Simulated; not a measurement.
Functionals compared on the (110) surface of chalcopyrite CuGaSe2 in its 1x1 cell (cut with top plane Cu + Ga + 2 Se, bottom plane Cu + Ga + 2 Se), heights within the outermost plane spread over 0.05 Å in the ideal cut (in the relaxation the outermost Cu and Ga sank inwards; like top atoms buckled by 0.3 Å), in the program (plane waves, PAW). The structure was relaxed with PBE; the other rows are single points on it, each with its references at the same level. Cutoff 420 eV (500 eV for r2SCAN).

Set-up: 28 atoms, Cu7Ga7Se14, 12.1 Å thick at the start; mesh 4x4x1; 0.025 eV smearing; dipole correction on; all atoms relaxed; start symmetry kept, larger cells not searched; no spin, no spin-orbit, no U. These notes are the PBE run's.

```tsv
functional	surface energy (J/m²)	gap of the slab on its k-mesh (eV)	highest filled level below the top vacuum level (eV)	rough cost of the single point
PBE	0.31	0.70	5.05	–
LDA	0.52	0.59	5.31	very roughly 8 core-minutes
PBEsol	0.42	0.66	5.10	roughly 9 core-minutes
RPBE	0.20	0.76	4.96	around 8 core-minutes (rough)
r2SCAN	0.42	0.99	5.25	about 18 core-minutes (a rough figure)
```

The program is an electronic-structure code.
